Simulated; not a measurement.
Start of a relaxation of Ir-slab on hBN (a run towards one local minimum of the spacing) (with B/N of the lower layer towards Ir of the upper; layers strained to one cell):

```yaml
crystal:
  lattice:
    - [7.52646, 0.00000, 0.00000]
    - [-3.76323, 6.51810, 0.00000]
    - [0.00000, 0.00000, 27.75100]
  atoms:
    - { symbol: B, position: [0.11111, 0.22222, 0.32431] }
    - { symbol: B, position: [0.11111, 0.55556, 0.32431] }
    - { symbol: B, position: [0.11111, 0.88889, 0.32431] }
    - { symbol: B, position: [0.44444, 0.22222, 0.32431] }
    - { symbol: B, position: [0.44444, 0.55556, 0.32431] }
    - { symbol: B, position: [0.44444, 0.88889, 0.32431] }
    - { symbol: B, position: [0.77778, 0.22222, 0.32431] }
    - { symbol: B, position: [0.77778, 0.55556, 0.32431] }
    - { symbol: B, position: [0.77778, 0.88889, 0.32431] }
    - { symbol: N, position: [0.22222, 0.11111, 0.32431] }
    - { symbol: N, position: [0.22222, 0.44444, 0.32431] }
    - { symbol: N, position: [0.22222, 0.77778, 0.32431] }
    - { symbol: N, position: [0.55556, 0.11111, 0.32431] }
    - { symbol: N, position: [0.55556, 0.44444, 0.32431] }
    - { symbol: N, position: [0.55556, 0.77778, 0.32431] }
    - { symbol: N, position: [0.88889, 0.11111, 0.32431] }
    - { symbol: N, position: [0.88889, 0.44444, 0.32431] }
    - { symbol: N, position: [0.88889, 0.77778, 0.32431] }
    - { symbol: Ir, position: [0.00000, 0.00000, 0.43602] }
    - { symbol: Ir, position: [0.14286, 0.42857, 0.43602] }
    - { symbol: Ir, position: [0.28571, 0.85714, 0.43602] }
    - { symbol: Ir, position: [0.42857, 0.28572, 0.43602] }
    - { symbol: Ir, position: [0.57143, 0.71429, 0.43602] }
    - { symbol: Ir, position: [0.71429, 0.14286, 0.43602] }
    - { symbol: Ir, position: [0.85714, 0.57143, 0.43602] }
    - { symbol: Ir, position: [0.80952, 0.76190, 0.51591] }
    - { symbol: Ir, position: [0.95238, 0.19048, 0.51591] }
    - { symbol: Ir, position: [0.09524, 0.61905, 0.51591] }
    - { symbol: Ir, position: [0.23810, 0.04762, 0.51591] }
    - { symbol: Ir, position: [0.38095, 0.47619, 0.51591] }
    - { symbol: Ir, position: [0.52381, 0.90476, 0.51591] }
    - { symbol: Ir, position: [0.66667, 0.33333, 0.51591] }
    - { symbol: Ir, position: [0.76191, 0.95238, 0.59580] }
    - { symbol: Ir, position: [0.90476, 0.38095, 0.59580] }
    - { symbol: Ir, position: [0.04762, 0.80952, 0.59580] }
    - { symbol: Ir, position: [0.19048, 0.23810, 0.59580] }
    - { symbol: Ir, position: [0.33333, 0.66667, 0.59580] }
    - { symbol: Ir, position: [0.47619, 0.09524, 0.59580] }
    - { symbol: Ir, position: [0.61905, 0.52381, 0.59580] }
    - { symbol: Ir, position: [0.00000, 0.00000, 0.67569] }
    - { symbol: Ir, position: [0.14286, 0.42857, 0.67569] }
    - { symbol: Ir, position: [0.28571, 0.85714, 0.67569] }
    - { symbol: Ir, position: [0.42857, 0.28572, 0.67569] }
    - { symbol: Ir, position: [0.57143, 0.71429, 0.67569] }
    - { symbol: Ir, position: [0.71429, 0.14286, 0.67569] }
    - { symbol: Ir, position: [0.85714, 0.57143, 0.67569] }
```

Level of theory: PBE+D3(BJ) (plane waves to 420 eV, PAW). Spin–orbit coupling is left out. Its k-point mesh 5×5×1, Fermi–Dirac width 0.05 eV. A dipole correction is on.

Held fixed: the whole cell; x and y of atoms 33, 34, 35, 36, 37, 38, 39, 40, 41, 42, 43, 44, 45, 46 are held; free forces relaxed under 0.02 eV/Å.

Q: What does it relax into, and how much energy is released?

A: The energy falls by 1.052 eV, and the end has space group P3, which the start had and the run cannot lower; the largest move of an atom within the cell is 0.153 Å (Ir19).

```yaml
crystal:
  lattice:
    - [7.52646, 0.00000, 0.00000]
    - [-3.76323, 6.51810, 0.00000]
    - [0.00000, 0.00000, 27.75100]
  atoms:
    - { symbol: B, position: [0.11079, 0.22184, 0.32319] }
    - { symbol: B, position: [0.11081, 0.55567, 0.32441] }
    - { symbol: B, position: [0.11105, 0.88921, 0.32319] }
    - { symbol: B, position: [0.44435, 0.22205, 0.32307] }
    - { symbol: B, position: [0.44433, 0.55514, 0.32441] }
    - { symbol: B, position: [0.44486, 0.88919, 0.32441] }
    - { symbol: B, position: [0.77795, 0.22230, 0.32307] }
    - { symbol: B, position: [0.77770, 0.55565, 0.32307] }
    - { symbol: B, position: [0.77816, 0.88895, 0.32319] }
    - { symbol: N, position: [0.22214, 0.11119, 0.32218] }
    - { symbol: N, position: [0.22177, 0.44431, 0.32436] }
    - { symbol: N, position: [0.22255, 0.77823, 0.32436] }
    - { symbol: N, position: [0.55579, 0.11109, 0.32276] }
    - { symbol: N, position: [0.55530, 0.44421, 0.32276] }
    - { symbol: N, position: [0.55569, 0.77745, 0.32436] }
    - { symbol: N, position: [0.88881, 0.11095, 0.32218] }
    - { symbol: N, position: [0.88891, 0.44470, 0.32276] }
    - { symbol: N, position: [0.88905, 0.77786, 0.32218] }
    - { symbol: Ir, position: [0.00000, 0.00000, 0.44152] }
    - { symbol: Ir, position: [0.14401, 0.42806, 0.44116] }
    - { symbol: Ir, position: [0.28405, 0.85599, 0.44116] }
    - { symbol: Ir, position: [0.42918, 0.28564, 0.44145] }
    - { symbol: Ir, position: [0.57194, 0.71595, 0.44116] }
    - { symbol: Ir, position: [0.71436, 0.14354, 0.44145] }
    - { symbol: Ir, position: [0.85646, 0.57082, 0.44145] }
    - { symbol: Ir, position: [0.80904, 0.76149, 0.51781] }
    - { symbol: Ir, position: [0.95245, 0.19096, 0.51781] }
    - { symbol: Ir, position: [0.09543, 0.61846, 0.51789] }
    - { symbol: Ir, position: [0.23851, 0.04755, 0.51781] }
    - { symbol: Ir, position: [0.38154, 0.47697, 0.51789] }
    - { symbol: Ir, position: [0.52303, 0.90457, 0.51789] }
    - { symbol: Ir, position: [0.66667, 0.33333, 0.51801] }
    - { symbol: Ir, position: [0.76190, 0.95238, 0.59505] }
    - { symbol: Ir, position: [0.90476, 0.38095, 0.59514] }
    - { symbol: Ir, position: [0.04762, 0.80952, 0.59505] }
    - { symbol: Ir, position: [0.19048, 0.23810, 0.59505] }
    - { symbol: Ir, position: [0.33333, 0.66667, 0.59515] }
    - { symbol: Ir, position: [0.47619, 0.09524, 0.59514] }
    - { symbol: Ir, position: [0.61905, 0.52381, 0.59514] }
    - { symbol: Ir, position: [0.00000, 0.00000, 0.67158] }
    - { symbol: Ir, position: [0.14286, 0.42857, 0.67165] }
    - { symbol: Ir, position: [0.28571, 0.85714, 0.67165] }
    - { symbol: Ir, position: [0.42857, 0.28571, 0.67166] }
    - { symbol: Ir, position: [0.57143, 0.71429, 0.67165] }
    - { symbol: Ir, position: [0.71429, 0.14286, 0.67166] }
    - { symbol: Ir, position: [0.85714, 0.57143, 0.67166] }
```
